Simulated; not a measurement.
A free triangular strip chain of V atoms, off equilibrium:

```
CELL_PARAMETERS angstrom
     13.00000     0.00000     0.00000
      0.00000    11.00000     0.00000
      0.00000     0.00000     2.37600
ATOMIC_POSITIONS crystal
  V  0.42385 0.50000 0.00000
  V  0.57615 0.50000 0.50000
```
Starting moments (μB, in the order of the record's atoms V V): 3.0 3.0.

Method: PBE (plane waves to 420 eV, PAW). Mesh 1×1×128. Collinear spin, started with parallel moments; the relaxation that begins from this geometry lost them and ended non-magnetic. Other magnetic orders were not compared. Periodic along z alone, with about 11 Å of vacuum beside it. A hypothetical model. Fermi–Dirac width 0.02 eV.

What forces act on the atoms (eV/Å, in the order given)?


| atom | Fx | Fy | Fz |
|---|---|---|---|
| V1 | 0.841 | 0.000 | 0.000 |
| V2 | -0.841 | 0.000 | 0.000 |
